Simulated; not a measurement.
Stackings of close-packed La layers, whether or not another structure of La lies lower:

A. La, stacking ACBABCBACABACBC
B. La, stacking ACBCBABAC
C. La, stacking ACBABABCBACACABACBCBC

Calculation: PBE (plane waves to 420 eV, PAW). No spin–orbit coupling.

Order them by energy over the cubic form, lowest first.

A (-3 meV/atom), B (3 meV/atom), C (6 meV/atom)
